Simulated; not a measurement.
**O on the 1x1 (111) surface of rock-salt TiN (cut with top plane N), one in a 2x1 cell, started at the site 'hollow Ti'**

Host crystal: rock-salt TiN, a metal or without a clear band gap (PBE).

Computed with PBE (plane waves to 420 eV, PAW).

Set-up: 15 atoms, 6.9 Å thick at the start under the adsorbate (thin: gaps and levels are the slab's own); mesh 5x10x1; 0.1 eV smearing; dipole correction on; 6 atoms held, the rest relaxed; no symmetry held; no spin, no spin-orbit, no U, no dispersion correction. At the end it is bonded to N + Ti. In PBE it is, or lies within 0.03 eV of, the lowest of the starts that converged.

```yaml
energy of the end state, in which the adsorbate paired with a surface N atom, against ½ O2(g): -0.21 eV
work_function_of_the_top_face: 6.75 eV
change_of_the_step_from_the_bottom_to_the_top_vacuum_level_against_the_clean_slab: -0.008 eV
energy_released_by_relaxation: 3.30 eV
height of the binding atom over the mean of the host atoms within 0.3 Å of the top one: 106.1 pm
largest_move_of_a_host_atom: 0.39 Å
note: in the relaxation the adsorbate left its starting site by 0.9 Å
cost: around 18 core-minutes (rough)
```

A negative adsorption energy means that the adsorbate is more stable on the surface than in its reference.
